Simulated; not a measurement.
Given:

```yaml
crystal:
  lattice:
    - [3.60017, 0.00000, 0.00000]
    - [0.00000, 3.60017, 0.00000]
    - [0.00000, 0.00000, 5.22516]
  atoms:
    - { symbol: Zr, position: [0.00000, 0.00000, 0.00000] }
    - { symbol: Zr, position: [0.50000, 0.50000, 0.50000] }
    - { symbol: O, position: [0.00000, 0.50000, 0.30177] }
    - { symbol: O, position: [0.00000, 0.50000, 0.80177] }
    - { symbol: O, position: [0.50000, 0.00000, 0.19823] }
    - { symbol: O, position: [0.50000, 0.00000, 0.69823] }
```

Space group of this cell: P4_2/nmc. The cell is taken as given.

The current runs along the normal of the first two printed vectors, the (001) plane. All runs by the program, plane waves and PAW, without spin-orbit coupling; the base is r2SCAN.

```csv
run,mean pressure (GPa),gap (eV),mid-gap κ (1/Å)
base,-0.1,4.61,0.386
all lengths scaled by 0.98,16.9,4.80,0.402
all lengths scaled by 1.02,-13.1,4.37,0.373
lda in place of r2scan,-8.8,(withheld),(withheld)
"lengths across the current scaled by 0.98, ions clamped",11.3,4.82,0.405
"lengths across the current scaled by 1.02, ions clamped",-9.5,4.27,0.369
"lengths along the current scaled by 0.97, ions clamped",7.3,(withheld),(withheld)
"lengths along the current scaled by 1.03, ions clamped",-6.4,4.54,0.396
pbesol in place of r2scan,-3.4,(withheld),(withheld)
```

Problem. Some entries are withheld; supply them.

Solution. 
- lda in place of r2scan, gap (eV): 3.96
- lda in place of r2scan, mid-gap κ (1/Å): 0.355
- lengths along the current scaled by 0.97, ions clamped, gap (eV): 4.35
- lengths along the current scaled by 0.97, ions clamped, mid-gap κ (1/Å): 0.379
- pbesol in place of r2scan, gap (eV): 4.00
- pbesol in place of r2scan, mid-gap κ (1/Å): 0.354
